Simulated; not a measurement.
Input:

```
CELL_PARAMETERS angstrom
      3.95059     0.00000     0.00000
      0.00000     3.95059     0.00000
      0.00000     0.00000     4.10135
ATOMIC_POSITIONS crystal
  Tl 0.00000 0.00000 0.00000
  Br 0.50000 0.50000 0.50000
```

Computed with r2SCAN+D4 with spin-orbit coupling, rigid bands (plane waves, PAW). Condition of this run: uniaxial stress zz = -1 GPa (compression positive) (the target of the relaxation). How the cell was made: cell and atoms relaxed with r2SCAN+d4, then loaded as said.

Q: Predict the hole conductivity mass (n e² τ/σ) at 300 K, by direction if it differs.

A: 0.52 (x), 0.52 (y), 0.38 (z) mₑ.

Q: What conductivity effective mass do dilute electrons have at 300 K?

A: 0.32 (x), 0.32 (y), 0.35 (z) mₑ.

Q: And the band gap?

A: 1.57 eV at this level; semilocal functionals usually fall short of the measured gap.

Rigid bands, one relaxation time for all states, no polarons. Geometry: cell and atoms relaxed with r2SCAN+D4.
